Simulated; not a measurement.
Base system: ZrS$_{2}$ in the CdI2 type structure (space group P-3m1, No. 164; layered, stacked along the Cartesian z axis).

```
ZrS2
1.0
    3.57808     0.00000     0.00000
   -1.78904     3.09871     0.00000
    0.00000     0.00000     5.54013
Zr S
1 2
Direct
  0.00000   0.00000   0.00000
  0.33333   0.66667   0.26473
  0.66667   0.33333   0.73527
```

Cartesian axes are those of the cell as printed.

Computed with PBEsol-D3(BJ)/PAW, without spin-orbit coupling.

Before the change:

| Property | Value |
|---|---|
| Valence-band top at Γ | 0.00, -0.35, -0.35 eV |
| Hole mass | 0.17 mₑ along c, 2.1 mₑ across (at Γ) |

It is then changed as follows: uniaxial strain ε_zz = +0.50 %, all other strain components held at zero; the atoms relax in the strained cell.

Q: What does the calculation give for the valence-band top at Γ, hole mass and stress after the change?

A: The valence-band top at Γ (three highest levels, from the VBM) goes from 0.00, -0.35, -0.35 eV to 0.00, -0.32, -0.32 eV; the hole mass goes from 0.17 mₑ along c, 2.1 mₑ across (at Γ) to 0.18 mₑ along z, 2.6 mₑ across (at Γ); the stress (xx, yy, zz, yz, xz, xy; compression positive) is (-0.06, -0.06, -0.33, 0.00, 0.00, 0.00) GPa.

The levels and masses belong to the bands next to the band gap. Masses are band curvatures over ±0.01 Å⁻¹ around the edge. Stability against distortions was not tested.
